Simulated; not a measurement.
Consider a (10-10) superlattice of 4 layers of CdSe and 4 of CdTe (both in the wurtzite type), in-plane lattice that of CdTe; the cell holds Cd16Se8Te8 (CdTe held in this type, which need not be the stable form).

These are PBE (plane waves to 420 eV, PAW) values and carry that method's errors. Spin–orbit coupling is left out; with elements this heavy it can move edges by tenths of an eV. Its k-point mesh 5×3×1, Fermi–Dirac width 0.01 eV.

Q: Predict its period and gap.

A: 
```
Quantity                                                                                           Value
-----------------------------------------------------------------------  -------------------------------
period                                                                                           30.40 Å
in-plane lattice vector                                                                          4.675 Å
strain of bulk CdSe held on this lattice, in plane and along the normal  +6.66 and +7.14 %, then -6.32 %
PBE gap of the superlattice over the mesh and listed points off it                               0.20 eV
```
